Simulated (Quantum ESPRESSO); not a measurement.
A self-consistent single point of ReTc (P-6m2, 2 atoms in the cell) with Quantum ESPRESSO

Method: PBEsol, GBRV 1.5 ultrasoft (PBESOL) pseudopotentials (plane waves; Quantum ESPRESSO).

This input was run:

```fortran
&CONTROL
  calculation = 'scf'
  prefix = 'retc'
  outdir = './tmp/'
  pseudo_dir = './'
  tprnfor = .true.
  tstress = .true.
/
&SYSTEM
  ibrav = 0
  celldm(1) = 5.19542442
  nat = 2
  ntyp = 2
  ecutwfc = 40
  ecutrho = 320
  occupations = 'smearing'
  smearing = 'gaussian'
  degauss = 0.0147
/
&ELECTRONS
  conv_thr = 1e-10
  mixing_beta = 0.7
/
ATOMIC_SPECIES
Tc    97.9072  tc_pbesol_v1.uspp.F.UPF
Re   186.2070  re_pbesol_v1.2.uspp.F.UPF
CELL_PARAMETERS {alat}
   1.00000000     0.00000000     0.00000000
  -0.50000000     0.86602541     0.00000000
   0.00000000     0.00000000     1.61505462
ATOMIC_POSITIONS {crystal}
Tc    0.66666667    0.33333333    0.00000000
Re    0.00000000    0.00000000    0.50000000
K_POINTS {automatic}
11 11 6  0 0 0
```

Log, with long lists cut:

```
     Message from routine setup:
     using ibrav=0 with symmetry is DISCOURAGED, use correct ibrav instead
     G-vector sticks info
     --------------------
     sticks:   dense  smooth     PW     G-vecs:    dense   smooth      PW
     Sum         595     301     91                18881     6717    1237

     bravais-lattice index     =            0
     lattice parameter (alat)  =       5.1954  a.u.
     unit-cell volume          =     196.1467 (a.u.)^3
     number of atoms/cell      =            2
     number of atomic types    =            2
     number of electrons       =        30.00
     number of Kohn-Sham states=           19
     kinetic-energy cutoff     =      40.0000  Ry
     charge density cutoff     =     320.0000  Ry
     scf convergence threshold =      1.0E-10
     mixing beta               =       0.7000
     number of iterations used =            8  plain     mixing
     Exchange-correlation= SLA  PW   PSX  PSC
                           (   1   4  10   8   0   0   0)

     crystal axes: (cart. coord. in units of alat)
               a(1) = (   1.000000   0.000000   0.000000 )
               a(2) = (  -0.500000   0.866025   0.000000 )
               a(3) = (   0.000000   0.000000   1.615055 )

     reciprocal axes: (cart. coord. in units 2 pi/alat)
               b(1) = (  1.000000  0.577350 -0.000000 )
               b(2) = (  0.000000  1.154701  0.000000 )
               b(3) = (  0.000000 -0.000000  0.619174 )

     ./tc_pbesol_v1.uspp.F.UPF
     Pseudo is Ultrasoft + core correction, Zval = 15.0
     Using radial grid of  965 points,  6 beta functions with:
     Q(r) pseudized with  8 coefficients,  rinner =    1.300   1.300   1.300
                                                       1.300   1.300

     ./re_pbesol_v1.2.uspp.F.UPF
     Pseudo is Ultrasoft + core correction, Zval = 15.0
     Using radial grid of  981 points,  8 beta functions with:
     Q(r) pseudized with  8 coefficients,  rinner =    1.150   1.150   1.150
                                                       1.150   1.150   1.150
                                                       1.150

     atomic species   valence    mass     pseudopotential
     Tc               15.00    97.90720     Tc( 1.00)
     Re               15.00   186.20700     Re( 1.00)

     12 Sym. Ops. (no inversion) found

   Cartesian axes

     site n.     atom                  positions (alat units)
         1        Tc     tau(   1) = (   0.5000000   0.2886751   0.0000000  )
         2        Re     tau(   2) = (   0.0000000   0.0000000   0.8075273  )

     number of k points=    64  Gaussian smearing, width (Ry)=  0.0147
                       cart. coord. in units 2pi/alat
        k(    1) = (   0.0000000   0.0000000   0.0000000), wk =   0.0027548
        k(    2) = (   0.0000000   0.0000000   0.1031957), wk =   0.0055096
        k(    3) = (   0.0000000   0.0000000   0.2063914), wk =   0.0055096
   [... 61 lines left out ...]

     Dense  grid:    18881 G-vectors     FFT dimensions: (  30,  30,  48)

     Smooth grid:     6717 G-vectors     FFT dimensions: (  24,  24,  36)

     Initial potential from superposition of free atoms

     starting charge      28.4999, renormalised to      30.0000

     negative rho (up, down):  2.701E-01 0.000E+00

     Self-consistent Calculation

     iteration #  1     ecut=    40.00 Ry     beta= 0.70
     Davidson diagonalization with overlap
     ethr =  1.00E-02,  avg # of iterations =  2.0

     negative rho (up, down):  2.751E-01 0.000E+00

     total energy              =    -364.24943757 Ry
     estimated scf accuracy    <       1.01922853 Ry

     iteration #  2     ecut=    40.00 Ry     beta= 0.70
     Davidson diagonalization with overlap
     ethr =  3.40E-03,  avg # of iterations =  2.1

     negative rho (up, down):  2.751E-01 0.000E+00

     total energy              =    -364.29766765 Ry
     estimated scf accuracy    <       0.57937393 Ry

     iteration #  3     ecut=    40.00 Ry     beta= 0.70
     Davidson diagonalization with overlap
     ethr =  1.93E-03,  avg # of iterations =  3.4

     negative rho (up, down):  2.717E-01 0.000E+00

     total energy              =    -364.17208594 Ry
     estimated scf accuracy    <       4.87275060 Ry

   [... 7 blocks of this kind left out ...]

     iteration # 11     ecut=    40.00 Ry     beta= 0.70
     Davidson diagonalization with overlap
     ethr =  1.86E-11,  avg # of iterations =  4.1

     negative rho (up, down):  2.716E-01 0.000E+00

     total energy              =    -364.56217366 Ry
     estimated scf accuracy    <          6.7E-10 Ry

     iteration # 12     ecut=    40.00 Ry     beta= 0.70
     Davidson diagonalization with overlap
     ethr =  2.24E-12,  avg # of iterations =  2.4

     negative rho (up, down):  2.716E-01 0.000E+00

     End of self-consistent calculation

          k = 0.0000 0.0000 0.0000 (   833 PWs)   bands (ev):

   -56.5016 -43.2453 -18.5021 -17.8453 -17.8453 -15.2039 -14.8127 -14.8127
    14.4648  17.5022  21.7801  21.7813  21.7813  22.5496  22.5496  23.3823
    23.3823  24.4076  26.3432

          k = 0.0000 0.0000 0.1032 (   839 PWs)   bands (ev):

   -56.5015 -43.2457 -18.4746 -17.8448 -17.8448 -15.2418 -14.8134 -14.8134
    14.7460  17.5870  21.6087  21.6516  21.6516  22.3653  22.3653  23.5657
    23.7858  23.7858  26.3581

   [... 62 blocks of this kind left out ...]

     the Fermi energy is    23.3402 ev

!    total energy              =    -364.56217366 Ry
     estimated scf accuracy    <          3.9E-12 Ry
     smearing contrib. (-TS)   =      -0.00250623 Ry
     internal energy E=F+TS    =    -364.55966743 Ry

     The total energy is F=E-TS. E is the sum of the following terms:
     one-electron contribution =     -39.09512714 Ry
     hartree contribution      =      40.45038241 Ry
     xc contribution           =     -84.09280048 Ry
     ewald contribution        =    -281.82212222 Ry

     convergence has been achieved in  12 iterations

     negative rho (up, down):  2.716E-01 0.000E+00

     Forces acting on atoms (cartesian axes, Ry/au):

     atom    1 type  1   force =     0.00000000    0.00000000    0.00000000
     atom    2 type  2   force =    -0.00000000   -0.00000000    0.00000000

     Total force =     0.000000     Total SCF correction =     0.000000

     negative rho (up, down):  2.716E-01 0.000E+00
          total   stress  (Ry/bohr**3)                   (kbar)     P=      -66.64
  -0.00042614   0.00000000   0.00000000          -62.69        0.00        0.00
   0.00000000  -0.00042614   0.00000000            0.00      -62.69        0.00
   0.00000000   0.00000000  -0.00050666            0.00        0.00      -74.53

   JOB DONE.
```

The run converged in 12 iterations.

The starting cell comes from a database of computed structures (which also holds hypothetical and non-ambient phases and stackings), without a prior relaxation at this level. Spin polarisation is off. With a pressure of about -7 GPa the cell is away from its equilibrium volume at this level.
